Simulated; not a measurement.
An input (r2SCAN/PAW, scalar-relativistic without spin-orbit coupling):

Input:
```yaml
crystal:
  lattice:
    - [3.2455702891, 0, 0]
    - [1.6227851445, 2.8107463201, 0]
    - [1.6227851445, -0.93691544, 2.5394731542]
  atoms:
    - { symbol: C, position: [0, 0, 0] }
    - { symbol: Ta, position: [0, 0.5, 0.5] }
basis: { ecutwfc: 500, ecutrho_ratio: 4, xc_grid: 4, fft_grid_basis: typed }
kpoints: { mp_grid: { grid: [18, 18, 18] } }
hamiltonian:
  xc: r2scan
  dispersion: none
  pseudopotentials: { kind: paw }
scf: { occupations: { method: fermi_dirac, width: 0.05 } }
relax: { f_tol: 0.005, max_steps: 50, cell: { stress_tol: 0.01, fix: [a, b, gamma] } }
output: { forces: true, stress: true }
checkpoint: { write: state.ck, write_every: 1000 }
```

Q: Which symmetry and how many k-points will the program report, and about how many plane waves at Γ?

A: Space group R-3m (ITA 166) with 12 operations, k-points 580 of 5832, and 585 plane waves at Γ.

Q: And the final pressure?

A: -11.22 GPa (compression positive).

The cells carry an imposed strain or load. Stability against distortions was not tested. The final runs are not spin-polarised. The cell was made from TaC in the rock salt structure (space group Fm-3m, No. 225) by this change: biaxial strain +2.86 %, plane normal [111], relaxed out of plane.
